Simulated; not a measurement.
Start of a relaxation of (InAs)7/(HgS)7 zinc blende (110) superlattice on HgS (HgS held in this type, which need not be the stable form):

```yaml
crystal:
  lattice:
    - [4.23747, 0.00000, 0.00000]
    - [0.00000, 5.98996, 0.00000]
    - [0.00000, 0.00000, 30.41743]
  atoms:
    - { symbol: In, position: [0.00000, 0.00000, 0.00000] }
    - { symbol: As, position: [0.50000, 0.25000, 0.00000] }
    - { symbol: In, position: [0.50000, 0.50000, 0.07320] }
    - { symbol: As, position: [0.00000, 0.75000, 0.07320] }
    - { symbol: In, position: [0.00000, 0.00000, 0.14640] }
    - { symbol: As, position: [0.50000, 0.25000, 0.14640] }
    - { symbol: In, position: [0.50000, 0.50000, 0.21961] }
    - { symbol: As, position: [0.00000, 0.75000, 0.21961] }
    - { symbol: In, position: [0.00000, 0.00000, 0.29281] }
    - { symbol: As, position: [0.50000, 0.25000, 0.29281] }
    - { symbol: In, position: [0.50000, 0.50000, 0.36601] }
    - { symbol: As, position: [0.00000, 0.75000, 0.36601] }
    - { symbol: In, position: [0.00000, 0.00000, 0.43921] }
    - { symbol: As, position: [0.50000, 0.25000, 0.43921] }
    - { symbol: Hg, position: [0.50000, 0.50000, 0.51064] }
    - { symbol: S, position: [0.00000, 0.75000, 0.51064] }
    - { symbol: Hg, position: [0.00000, 0.00000, 0.58029] }
    - { symbol: S, position: [0.50000, 0.25000, 0.58029] }
    - { symbol: Hg, position: [0.50000, 0.50000, 0.64995] }
    - { symbol: S, position: [0.00000, 0.75000, 0.64995] }
    - { symbol: Hg, position: [0.00000, 0.00000, 0.71961] }
    - { symbol: S, position: [0.50000, 0.25000, 0.71961] }
    - { symbol: Hg, position: [0.50000, 0.50000, 0.78926] }
    - { symbol: S, position: [0.00000, 0.75000, 0.78926] }
    - { symbol: Hg, position: [0.00000, 0.00000, 0.85892] }
    - { symbol: S, position: [0.50000, 0.25000, 0.85892] }
    - { symbol: Hg, position: [0.50000, 0.50000, 0.92857] }
    - { symbol: S, position: [0.00000, 0.75000, 0.92857] }
```

Method: PBE (plane waves to 420 eV, PAW). Scalar-relativistic, without spin–orbit coupling. Its k-point mesh 7×5×1, Fermi–Dirac width 0.01 eV.

Held fixed: cell quantities a, b, angles; free forces relaxed under 0.02 eV/Å.

Task: What does it relax into, and how much energy is released?

Result: The energy falls by 0.192 eV, and the end has space group Pmm2, which the start had and the run cannot lower.

```yaml
crystal:
  lattice:
    - [4.23747, 0.00000, 0.00000]
    - [0.00000, 5.98996, 0.00000]
    - [0.00000, 0.00000, 30.50255]
  atoms:
    - { symbol: In, position: [0.00000, 0.98037, 0.99865] }
    - { symbol: As, position: [0.50000, 0.23819, 0.99983] }
    - { symbol: In, position: [0.50000, 0.47276, 0.07325] }
    - { symbol: As, position: [0.00000, 0.73422, 0.07188] }
    - { symbol: In, position: [0.00000, 0.97294, 0.14567] }
    - { symbol: As, position: [0.50000, 0.23363, 0.14649] }
    - { symbol: In, position: [0.50000, 0.47405, 0.21961] }
    - { symbol: As, position: [0.00000, 0.73481, 0.21961] }
    - { symbol: In, position: [0.00000, 0.97294, 0.29354] }
    - { symbol: As, position: [0.50000, 0.23363, 0.29272] }
    - { symbol: In, position: [0.50000, 0.47276, 0.36596] }
    - { symbol: As, position: [0.00000, 0.73422, 0.36733] }
    - { symbol: In, position: [0.00000, 0.98037, 0.44056] }
    - { symbol: As, position: [0.50000, 0.23819, 0.43938] }
    - { symbol: Hg, position: [0.50000, 0.49960, 0.50707] }
    - { symbol: S, position: [0.00000, 0.76369, 0.51214] }
    - { symbol: Hg, position: [0.00000, 0.02884, 0.58153] }
    - { symbol: S, position: [0.50000, 0.27494, 0.58077] }
    - { symbol: Hg, position: [0.50000, 0.52421, 0.65026] }
    - { symbol: S, position: [0.00000, 0.77337, 0.65003] }
    - { symbol: Hg, position: [0.00000, 0.02394, 0.71961] }
    - { symbol: S, position: [0.50000, 0.27367, 0.71961] }
    - { symbol: Hg, position: [0.50000, 0.52421, 0.78895] }
    - { symbol: S, position: [0.00000, 0.77337, 0.78918] }
    - { symbol: Hg, position: [0.00000, 0.02884, 0.85768] }
    - { symbol: S, position: [0.50000, 0.27494, 0.85845] }
    - { symbol: Hg, position: [0.50000, 0.49960, 0.93214] }
    - { symbol: S, position: [0.00000, 0.76369, 0.92707] }
```
